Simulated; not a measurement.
zinc blende CdSe, (001) cell (CdSe held in this type, which need not be the stable form), on its own PBE lattice.

```
CELL_PARAMETERS angstrom
      4.38166     0.00000     0.00000
      0.00000     4.38166     0.00000
      0.00000     0.00000     6.19481
ATOMIC_POSITIONS crystal
  Cd 0.00000 0.00000 0.00000
  Se 0.50000 0.00000 0.25000
  Cd 0.50000 0.50000 0.50000
  Se 0.00000 0.50000 0.75000
```

Methods: PBE (plane waves to 420 eV, PAW); r2SCAN (plane waves to 500 eV, PAW); PBE with spin-orbit coupling (plane waves to 420 eV, PAW); HSE06 (plane waves to 420 eV, PAW); HSE06 with spin-orbit coupling (plane waves to 420 eV, PAW). Geometries and values that name no level are of the first. Values not marked SOC have no spin–orbit coupling; PBE gaps are too small against experiment. Its k-point mesh 7×7×5, Fermi–Dirac width 0.01 eV. HSE06 ran on meshes of its own (5×5×3, 4×4×3); its edges and gaps are taken over the mesh and over extra points off it, mostly where PBE has its edges.

All levels ran on one geometry.

```
level       mesh  gap (eV)  valence edge over the mean potential (eV)  conduction edge (eV)
---------  -----  --------  -----------------------------------------  --------------------
PBE        7×7×5      0.49                                       0.34                  0.84
r2SCAN     7×7×5      0.97                                       0.05                  1.02
HSE06      5×5×3      1.41                                      -0.23                  1.18
PBE+SOC    7×7×5      0.38                                       0.46                  0.84
HSE06+SOC  4×4×3      1.28                                      -0.09                  1.19
```

Problem. How far does the split-off band lie under the valence top at Γ?

Solution. 0.36 eV (PBE+SOC), 0.41 eV (HSE06+SOC).
